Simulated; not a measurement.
The reference is Ag$_{2}$O (space group Pn-3m, No. 224).

```yaml
crystal:
  lattice:
    - [4.70672, 0.00000, 0.00000]
    - [0.00000, 4.70672, 0.00000]
    - [0.00000, 0.00000, 4.70672]
  atoms:
    - { symbol: Ag, position: [0.25000, 0.25000, 0.75000] }
    - { symbol: Ag, position: [0.25000, 0.75000, 0.25000] }
    - { symbol: Ag, position: [0.75000, 0.75000, 0.75000] }
    - { symbol: Ag, position: [0.75000, 0.25000, 0.25000] }
    - { symbol: O, position: [0.00000, 0.00000, 0.00000] }
    - { symbol: O, position: [0.50000, 0.50000, 0.50000] }
```

The other end (x = 1) is Cd2O (space group Pn-3m, No. 224; a hypothetical phase, not in the database extracts checked): 20.67 Å³/atom, gap zero; this end may not be an ambient phase.

Method: Kohn–Sham DFT with the PBEsol functional, run with PAW and 420 eV plane waves, without spin-orbit coupling.

Cd replaces a fraction x of Ag; each row is one arrangement (x, atoms in the cell, starting space group or random), fully relaxed.

One change was made to it. Results:

```tsv
quantity	base	after
deviation of the volume from the linear (Vegard-type) interpolation	–	-3.3 %
mean first-shell distances	–	Ag–O 2.070 Å (end compound 2.038 Å), Cd–O 2.187 Å (end compound 2.160 Å)
```

Question: Which change produced these results?
A. x(Cd) = 0.25, 12 atoms, Ibam
B. x(Cd) = 0.25, 12 atoms, Pccm
C. x(Cd) = 0.375, 12 atoms, C2/m
D. x(Cd) = 0.75, 12 atoms, Cmme

Answer: C, x(Cd) = 0.375, 12 atoms, C2/m. For comparison, the mean first-shell distances in the other runs: x(Cd) = 0.25, 12 atoms, Pccm gives Ag–O 2.064 Å (end compound 2.038 Å), Cd–O 2.160 Å (end compound 2.160 Å); x(Cd) = 0.75, 12 atoms, Cmme gives Ag–O 2.035 Å (end compound 2.038 Å), Cd–O 2.218 Å (end compound 2.160 Å); x(Cd) = 0.25, 12 atoms, Ibam gives Ag–O 2.064 Å (end compound 2.038 Å), Cd–O 2.152 Å (end compound 2.160 Å).

Each cell is one ordered arrangement of few atoms, which overstates ordering effects compared with a random alloy. Stability against distortions was not tested. No Hubbard U is applied, and correlation can decide whether such a compound is a metal. All final runs are without spin polarisation. An odd electron count without spin: Cd3Ag5O4. In all four alloy cells, the C2/m one included, relaxation changed the cell's shape strongly away from the cubic one of Ag2O, so the volume deviation and distances include this distortion and not only the exchange of Ag for Cd. The zero or small gap of Ag2O, Cd3AgO2 and CdAg3O2 can change with the level of theory.
